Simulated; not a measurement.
The starting structures come from a database of crystals and need not be the phases stable at ambient conditions.

By PBEsol, the system below comes out a metal.

Without scattering a metal conducts by its projected Fermi surface.

```yaml
crystal:
  lattice:
    - [4.86458, 0.00000, 0.00000]
    - [-2.43229, 4.21285, 0.00000]
    - [2.43229, 1.40428, 1.98596]
  atoms:
    - { symbol: Li, position: [0.00000, 0.00000, 0.00000] }
    - { symbol: Tl, position: [0.00000, 0.50000, 0.50000] }
```

Space group of this cell: Pm-3m, CsCl type. The cell is taken as given; by PBEsol its mean pressure is -0.7 GPa.

The current flows along the normal of the first two printed cell vectors, the (111) plane of the conventional cell. No spin-orbit coupling; the value is a mean over 0.1 eV about the Fermi level.

### Question
Compute, with PBEsol, the ballistic conductance per area.

### Answer
0.93 × 10¹⁵ S/m² for both spins.
